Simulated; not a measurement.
Starting structure for the (115) surface of diamond, from a spin-polarised start, 2 pairs of surface atoms bonded, no caps (bottom of the slab: built like the top, H on every dangling bond, free).

```
CELL_PARAMETERS angstrom
      5.05093     0.00000     0.00000
      1.26273     6.56136     0.00000
      0.00000     0.00000    27.00000
ATOMIC_POSITIONS crystal
  C  0.90649 0.00000 0.33923
  C  0.59351 0.00000 0.33923
  C  0.44444 0.22222 0.35832
  C  0.94444 0.22222 0.35832
  C  0.99908 0.62963 0.36468
  C  0.68611 0.62963 0.36468
  C  0.53704 0.85185 0.38378
  C  0.03704 0.85185 0.38378
  C  0.18519 0.25926 0.39014
  C  0.68519 0.25926 0.39014
  C  0.62963 0.48148 0.40924
  C  0.12963 0.48148 0.40924
  C  0.27778 0.88889 0.41560
  C  0.77778 0.88889 0.41560
  C  0.72222 0.11111 0.43469
  C  0.22222 0.11111 0.43469
  C  0.37037 0.51852 0.44106
  C  0.87037 0.51852 0.44106
  C  0.81481 0.74074 0.46015
  C  0.31481 0.74074 0.46015
  C  0.46296 0.14815 0.46651
  C  0.96296 0.14815 0.46651
  C  0.90741 0.37037 0.48561
  C  0.40741 0.37037 0.48561
  C  0.55556 0.77778 0.49197
  C  0.05556 0.77778 0.49197
  C  0.00000 0.00000 0.51107
  C  0.50000 0.00000 0.51107
  C  0.64815 0.40741 0.51743
  C  0.14815 0.40741 0.51743
  C  0.09259 0.62963 0.53652
  C  0.59259 0.62963 0.53652
  C  0.74074 0.03704 0.54289
  C  0.24074 0.03704 0.54289
  C  0.18519 0.25926 0.56198
  C  0.68519 0.25926 0.56198
  C  0.83333 0.66667 0.56834
  C  0.33333 0.66667 0.56834
  C  0.27778 0.88889 0.58744
  C  0.77778 0.88889 0.58744
  C  0.92593 0.29630 0.59380
  C  0.42593 0.29630 0.59380
  C  0.37037 0.51852 0.61289
  C  0.87037 0.51852 0.61289
  C  0.01852 0.92593 0.61926
  C  0.51852 0.92593 0.61926
  C  0.46296 0.14815 0.63835
  C  0.96296 0.14815 0.63835
  C  0.11111 0.55556 0.64471
  C  0.61111 0.55556 0.64471
  C  0.46204 0.77778 0.67492
  C  0.14907 0.77778 0.65269
  C  0.20370 0.18519 0.67017
  C  0.70370 0.18519 0.67017
  C  0.55463 0.40741 0.70038
  C  0.24166 0.40741 0.67815
  H  0.97586 0.97172 0.29962
  H  0.53828 0.97172 0.29962
  H  0.41738 0.33047 0.32577
  H  0.91738 0.33047 0.32577
  H  0.06845 0.60135 0.32508
  H  0.63087 0.60135 0.32508
```

Level of theory: PBE (plane waves to 420 eV, PAW).

Slab: 62 atoms, 10.8 Å thick at the start with caps and adatoms (thin: gaps and levels are the slab's own); k 5x4x1, smearing 0.025 eV, dipole-corrected; 12 atoms held, the rest relaxed; no symmetry held; spin-polarised from one start with parallel moments (other orders not tried), no spin-orbit, no U. Held atoms (counted from 1): 23, 24, 25, 26, 27, 28, 29, 30, 31, 32, 33, 34.

### Question
Which atoms move most when this structure relaxes, how far, and what energy is gained?

### Answer
the energy falls by 9.63 eV. In PBE it is, or lies within 0.01 eV a 1x1 cell of, the lowest of the 2 structures of its composition computed so far; subsurface sites and larger cells were not tried. Moves over a fifth of the largest (Å, atoms counted from 1):

| atom | Δx | Δy | Δz |
|---|---|---|---|
| C55 | -0.03 | -0.13 | -0.51 |
| C51 | -0.09 | -0.08 | -0.48 |
| H58 | -0.14 | -0.09 | 0.17 |
| H57 | 0.12 | -0.11 | 0.16 |
| H62 | -0.14 | -0.04 | 0.17 |
| H61 | 0.11 | -0.03 | 0.15 |
| C53 | 0.05 | 0.12 | -0.11 |
| C47 | -0.01 | -0.16 | 0.06 |
| C52 | 0.10 | -0.04 | 0.13 |
| C54 | -0.05 | 0.10 | -0.11 |
| C56 | 0.04 | -0.11 | 0.10 |
| C44 | 0.00 | 0.03 | 0.11 |

Path of the relaxation:

| step | E − E_final (eV) | largest force component (eV/Å) |
|---|---|---|
| 1 | 9.631 | 6.647 |
| 2 | 3.919 | 5.573 |
| 3 | 0.807 | 2.572 |
| 4 | 0.136 | 1.444 |
| 5 | 0.017 | 0.514 |
| 6 | 0.002 | 0.103 |
| 7 | 0.000 | 0.026 |
| 8 | 0.000 | 0.009 |
